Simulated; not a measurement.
Consider a periodic stack without vacuum, rock-salt TiN (1 1 1) on kappa Ga2O3 (0 0 1) (film strained to the substrate, started from cuts of the bulks and a machine-learned relaxation; slabs Ga32O48 and N24Ti24, which can lie off the formulas): substrate slab Ga32O48, film N24Ti24, surface cells [[0, 1], [-1, 0]] and [[-3, 3], [-1, -1]], film strained by -2.3 and -1.6 %, outermost planes O/Ga and N/Ti as cut, which need not be the usual terminations and can put a slab off its formula. Its start:

```xyz
128
Lattice="8.7991 0.0000 -0.0364 0.0000 5.1179 0.0107 -0.8588 0.0638 29.9085" Properties=species:S:1:pos:R:3 pbc="T T T"
Ga     0.3849     4.1016     9.0762
Ga     4.1184     1.5525     9.0809
Ga     5.8459     4.0758     9.2336
Ga     7.4045     1.5241     9.2027
O      7.2451     4.8815     0.8877
O      5.9576     2.2989     0.8462
O      8.7299     2.7096     0.8620
O      4.4599     0.1278     0.8450
O      1.6110     5.2749     0.8970
O      2.7773     2.7087     0.8892
Ga     3.0945     4.3561     1.6794
Ga     1.2982     1.7981     1.6893
Ga     7.4307     3.5223     2.2768
Ga     5.7632     0.9563     2.2623
O      5.8494     4.3301     3.1096
O      7.3275     1.7799     3.1087
O      2.9658     4.3816     3.4966
O      1.4158     1.8220     3.5078
O      0.0222     4.3505     3.4489
O      4.3634     1.7874     3.3985
Ga     4.6845     3.4386     4.3420
Ga     8.5004     0.8883     4.3298
Ga     1.3655     3.5424     4.5614
Ga     3.0341     0.9824     4.5354
O      2.9333     2.7506     5.5481
O      1.4981     0.1886     5.5654
O      4.3300     4.9970     5.6517
O      0.0821     2.4351     5.6787
O      5.8896     2.6310     5.6830
O      7.3220     0.0746     5.6821
Ga     7.4519     3.4478     6.2938
Ga     5.7572     0.8892     6.2917
Ga     3.1515     4.0332     7.1325
Ga     1.3049     1.4634     7.1413
O      1.5587     3.2222     7.8852
O      2.9049     0.6678     7.8922
O      7.4447     3.2891     8.1759
O      5.8223     0.7097     8.1643
O      4.4613     3.2290     8.2283
O      0.0003     0.6694     8.2624
Ga     0.5157     3.9480    18.4220
Ga     3.3590     1.9396    18.8182
Ga     5.1592     4.5116    18.9148
Ga     7.5919     1.3724    18.3925
O      7.2201     4.9395    10.3803
O      5.9977     2.3455    10.3154
O     -0.0332     2.6033    10.4037
O      4.5116     0.0264    10.3797
O      1.5275     4.9122    10.4585
O      2.9475     2.3598    10.4434
Ga     3.1074     4.1010    11.0435
Ga     1.3821     1.5409    11.0376
Ga     7.5726     3.4796    11.8101
Ga     5.8192     0.8865    11.7668
O      6.0438     4.2924    12.6601
O      7.3431     1.7458    12.6250
O      3.1066     4.1673    12.9334
O      1.4806     1.6015    12.9293
O      0.1209     4.2423    13.0042
O      4.5046     1.6775    12.9649
Ga     4.9062     3.3364    13.7771
Ga    -0.2978     0.8038    13.7767
Ga     1.5185     3.3482    13.9660
Ga     3.1199     0.7947    13.9262
O      2.8546     2.4172    15.1438
O      1.8387    -0.1667    15.1797
O      4.4770     4.8250    15.1144
O      0.2048     2.2582    15.1367
O      5.9884     2.5219    15.2268
O      7.4447    -0.0369    15.1711
Ga     7.5950     3.3225    15.7450
Ga     5.8577     0.7578    15.7853
Ga     3.2359     4.0112    16.5058
Ga     1.5723     1.3629    16.4495
O      1.8754     2.9704    17.6009
O      3.0501     0.5823    17.4689
O      7.7714     3.0809    17.6100
O      6.0966     0.5495    17.6346
O      4.4738     3.2195    17.7568
O      0.2731     0.5105    17.6519
N      6.2618     3.6664    20.2834
N      3.4269     3.5165    20.3069
N      4.7525     0.9661    20.1157
N      0.4607     3.6766    20.2719
N      1.9938     1.1138    20.3041
N      7.7546     1.1199    20.2432
N      6.3492     1.8904    22.6975
N      3.4111     1.8608    22.7129
N      4.8750     4.4277    22.7053
N      0.4576     1.9047    22.7011
N      1.9256     4.4507    22.7147
N      7.8069     4.4742    22.6678
N      6.3572     5.2794    25.2149
N      3.4265     5.2661    25.2138
N      4.8961     2.7172    25.2090
N      0.4849     5.2627    25.2249
N      1.9533     2.7016    25.2083
N      7.8167     2.7165    25.1976
N      6.3576     3.5691    27.7824
N      3.4408     3.5448    27.7549
N      4.9071     1.0048    27.7746
N      0.4946     3.5302    27.7347
N      1.9709     0.9709    27.7178
N      7.8225     0.9871    27.7495
Ti     6.3356     5.3313    21.4129
Ti     3.3709     5.2494    21.3693
Ti     4.8820     2.6831    21.3871
Ti     0.4969     5.3832    21.3355
Ti     1.9239     2.7632    21.3924
Ti     7.7746     2.8184    21.3229
Ti     6.3493     3.5834    23.9207
Ti     3.4171     3.5671    23.9243
Ti     4.8829     1.0099    23.9264
Ti     0.4734     3.5838    23.9277
Ti     1.9439     1.0159    23.9196
Ti     7.8197     1.0280    23.9031
Ti     6.3578     1.8563    26.4450
Ti     3.4438     1.8468    26.4293
Ti     4.9061     4.4112    26.4483
Ti     0.4830     1.8354    26.4396
Ti     1.9670     4.3918    26.4310
Ti     7.8135     4.4089    26.4297
Ti     6.3567     5.2629    28.9925
Ti     3.4653     5.2679    28.8626
Ti     4.9132     2.6932    28.9698
Ti     0.4916     5.2178    28.8588
Ti     1.9774     2.6641    28.8329
Ti     7.7979     2.7105    28.8715
```

The start was prepared with a machine-learned potential, and the result is one local minimum, with the in-plane cell held and forces under 0.04 eV/Å; the film can end far from its bulk form.

The numbers are results of PBE (plane waves to 420 eV, PAW), not measurements. No spin–orbit coupling; the runs are not spin-polarised; PBE gaps are too small against experiment. Its k-point mesh 3×5×1, Fermi–Dirac width 0.05 eV.

### Question
Predict the relaxed interface.

### Answer
interface area: 45.0 Å²
period: 29.54 Å
heights between the nearest atoms of the two slabs at the two interfaces: 1.13 and 1.24 Å
O–Ti contacts across the interfaces within 1.22 times the sum of covalent radii: 18, mean 2.16 Å
Ga–Ti contacts across the interfaces within 1.22 times the sum of covalent radii: 13, mean 3.08 Å
Ga–N contacts across the interfaces within 1.22 times the sum of covalent radii: 8, mean 2.03 Å
